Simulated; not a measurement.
Unnamed-code run on LaOF (R-3m, 6 atoms in the cell): self-consistent single point.

Method: LDA (PW92) with spin-orbit coupling, PAW files made with PBE (plane waves; the unnamed code).

```yaml
crystal:
  lattice:
    - [2.06074, 1.18977, 6.85773]
    - [-2.06074, 1.18977, 6.85773]
    - [0.00000, -2.37954, 6.85773]
  atoms:
    - { symbol: La, position: [0.74190, 0.74190, 0.74190] }
    - { symbol: La, position: [0.25810, 0.25810, 0.25810] }
    - { symbol: O, position: [0.62271, 0.62271, 0.62271] }
    - { symbol: O, position: [0.37729, 0.37729, 0.37729] }
    - { symbol: F, position: [0.87066, 0.87066, 0.87066] }
    - { symbol: F, position: [0.12934, 0.12934, 0.12934] }
```

Reference input (self-consistent single point, DFT, LDA (PW92), plane waves, PAW files made with PBE): basis.ecutwfc = 30.9 Ry; kpoints.mp_grid.grid = 7 7 7; hamiltonian.xc = lda; hamiltonian.pseudopotentials = {kind: paw} (an earlier, softer set of the program's PAW files); scf.occupations.method = fixed. This run's input differs from it in these lines:

Unnamed-code input:
```diff
@@ -19,3 +19,6 @@
   xc: lda
-  pseudopotentials: { kind: paw }
+  pseudopotentials: { kind: paw_fr }
+magnetization:
+  noncollinear: true
+  spin_orbit: true
 scf:
```

Log, with long lists cut:

```
SCF iter   1: F=—  HF=-14891.948056 eV  |F-HF|=—  |Δ(HF+E_count)|=         —  Δρ=5.03e-1  dr2=3.89e2  dr2_m=0.00e0 (ungated)  ethr=3.10e-3  |M|=0.00e0 ∫|m|=0.00e0 μB  |m|>n=0.0e0 m-floor=0.0e0 τ_xc=0.0e0  β_m=0.30  ⟨swp⟩=3.1  Hψ=6691  notcnv=0  defer=72
all-band conjugate gradients solve this SCF's bands
   [... lines left out ...]
SCF iter  12: F=—  HF=-14873.402211 eV  |F-HF|=—  |Δ(HF+E_count)|=   7.95e-5  Δρ=1.37e-5  dr2=1.52e-7  dr2_m=0.00e0 (ungated)  ethr=3.17e-9  |M|=0.00e0 ∫|m|=0.00e0 μB  |m|>n=0.0e0 m-floor=0.0e0 τ_xc=0.0e0  β_m=0.99  ⟨swp⟩=2.8  Hψ=2415  notcnv=0  defer=374
SCF iter  13: F=-14873.402211 eV  HF=-14873.402211 eV  |F-HF|=4.13e-10  |Δ(HF+E_count)|=   5.24e-8  Δρ=2.33e-6  dr2=8.66e-9  dr2_m=0.00e0 (ungated)  ethr=2.08e-10  |M|=0.00e0 ∫|m|=0.00e0 μB  |m|>n=0.0e0 m-floor=0.0e0 τ_xc=0.0e0  ⟨swp⟩=27.3  Hψ=12272  notcnv=0
SCF 1 converged in 13 iterations: F = -14873.402211 eV  dr2 = 8.66e-9
Magnetization: |M| = 0.0000 μB,  M = (+0.0000, +0.0000, +0.0000) μB
Absolute magnetization: 0.0000 μB (∫|m|)
  site 0: m = (+0.0000, +0.0000, +0.0000) μB, |m| = 0.0000 μB  (R = 1.01 Å)
  site 1: m = (+0.0000, +0.0000, +0.0000) μB, |m| = 0.0000 μB  (R = 1.01 Å)
  site 2: m = (+0.0000, +0.0000, +0.0000) μB, |m| = 0.0000 μB  (R = 1.01 Å)
  site 3: m = (+0.0000, +0.0000, +0.0000) μB, |m| = 0.0000 μB  (R = 1.01 Å)
  site 4: m = (+0.0000, +0.0000, +0.0000) μB, |m| = 0.0000 μB  (R = 1.08 Å)
  site 5: m = (+0.0000, +0.0000, +0.0000) μB, |m| = 0.0000 μB  (R = 1.08 Å)
Free energy (F): -14873.402211 eV
Internal energy: -14873.402211 eV  (E = F + TS)
E sigma→0 (E₀):  -14873.402211 eV
Fermi energy:    7.137041 eV
--- Forces (eV/Å), atoms counted from 1 ---
   [... lines left out ...]
  atom   6  F      0.00000000     0.00000000    -0.08787021
--- Stress (GPa, compression-positive) ---
      -11.817802       0.000000      -0.000000
        0.000000     -11.817802       0.000000
       -0.000000       0.000000     -11.713775
  P = ⅓ Tr σ = -11.7831 GPa (-117.831 kbar)
  The stress holds the Pulay correction. Without it, at fixed plane waves, as pw.x and ABINIT print it: P = -12.2137 GPa
```

The run converged in 13 iterations. Against the reference run the pressure stays at -11.78 GPa, the largest force moves little (0.358 to 0.360 eV/Å) and the gap on the mesh moves little (4.126 to 4.127 eV). The full log also holds: “WARN: iter 1: σ=0 fill of 48 bands saw a band overlap (occupied 8.7522 eV > unoccupied 8.7037 eV) — on an unconverged iterate often a transient of an (band_overlap_at_count)”.

The starting cell comes from a database of computed structures (which also holds hypothetical and non-ambient phases and stackings), without a prior relaxation at this level. Its lattice was rescaled by a random factor within 2.5 % of one. With a pressure of about -12 GPa the cell is away from its equilibrium volume at this level. The unnamed code's pressure includes its estimate of the finite-basis (Pulay) stress.

Cost on one core of a shared machine: roughly 2 min.
